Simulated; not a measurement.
# Cd: energy against strain

Cd (hcp, P6_3/mmc, 22.886 Å³/atom and stress up to 0.01 GPa in the relaxed cell, c along z) under a strain ε along a direction in the basal plane (axis x), the other axes held. PBE in a plane-wave DFT program (PAW, default set), 420 eV, 22×22×10 Γ-centred mesh, Fermi-Dirac smearing 0.10 eV; ions are relaxed, or left where forces stay under 0.02 eV/Å, within the symmetry of each cell. Against the start cell, which lies near the measured one, the relaxed cell differs by 5.9 % in volume and 2.5 % in c; the values below rest on it.

Here s stands for strain and y for E less E0.

| strain (%) | E less E0 (meV/atom) |
|---|---|
| -3.00 | ? |
| -1.50 | 1.19 |
| -1.00 | 0.48 |
| -0.50 | 0.08 |
| 0.00 | 0.00 |
| 0.50 | 0.23 |
| 1.00 | 0.71 |
| 1.50 | 1.44 |

The 7 complete rows are fitted with a parabola, y against s. Least squares gives y = 0.008 + 0.0971·s + 0.5819·s². Residuals (row less fit): 0.018, -0.013, -0.025, -0.008, 0.028, 0.023, -0.023; standard error 0.027 (degrees of freedom: 4). Twice the quadratic coefficient over the volume, 2 × 0.5819 meV × 10⁴ × 0.1602 / 22.886 Å³, is the elastic constant C11 = about 81 GPa.

Task: What does the fit predict for y at s = -3.00, and how far is the calculated value from it?

Result: y = 0.008 + 0.0971 × (-3.0) + 0.5819 × (-3.0)² = 4.954 meV/atom. The calculation gives 5.69 meV/atom, 0.736 meV/atom above the prediction (12.9 % of the range of y in the table). The row lies outside the fitted rows, so this is an extrapolation. From the scatter of the fitted rows alone, a prediction at this place has a standard error of 0.105 meV/atom, so the miss is 7.0 times that.

A polynomial of degree 3 through the 12 other runs of the series gives 5.69 there, so most of the miss is curvature that the fit leaves out. In a metal these values are sensitive to mesh and smearing; energies are taken to zero smearing, stresses follow the free energy. Rows are the converged runs of the series near zero and its far end; series whose fitted rows scatter by over a few per cent of the range, as at a crossing or softening among them, aren't shown in this form, nor equations of state whose B0' disagrees with the runs' pressures. Most that stay on the fit to the last digits aren't either.
